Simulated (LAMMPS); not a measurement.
Pressure dependence of C (diamond structure) at 2400 K, from the crystal.

Model: classical MD, pair style airebo 3.0 1 1, file CH.airebo; code LAMMPS.

```tsv
P (GPa)	state	volume	coordination number
0	crystal; no diffusion seen in 15 ps	5.8438 ± 0.0008 Å³/atom	4.00 (counted to 1.98 Å)
2	crystal; no diffusion seen in 15 ps	5.8193 ± 0.0009 Å³/atom	4.00 (counted to 2.02 Å)
5	crystal; no diffusion seen in 15 ps	5.784 ± 0.001 Å³/atom	4.00 (counted to 1.98 Å)
```

Caution (0 GPa): enthalpy drifts somewhat during the constant-pressure average, though the crystal keeps its structure and its fourfold coordination.

Caution: in nature this polymorph isn't the stable one over the whole range of temperature at this pressure, and short runs keep a crystal in its starting form.

Caution: a run this short can hold a crystal over, or a liquid under, the potential's own melting point, which these runs don't give.

Estimate the isothermal bulk modulus at zero pressure. A parabola P(ln V) through the three points gives −dP/d ln V = 470 GPa at zero pressure.

States go by the mean squared displacement: a species diffuses where it passes 1.5 Å², still rises and gives D over 1e-6 cm²/s; a crystal has left its structure where atoms lie 0.35 Å off their sites on average or a cubic box changes its shape by 3 %, or the axial ratios of another lie 8 % off the starting cell's, which the potential's own relaxation can also do.

The ± values are statistical; the model's systematic error is not in them.
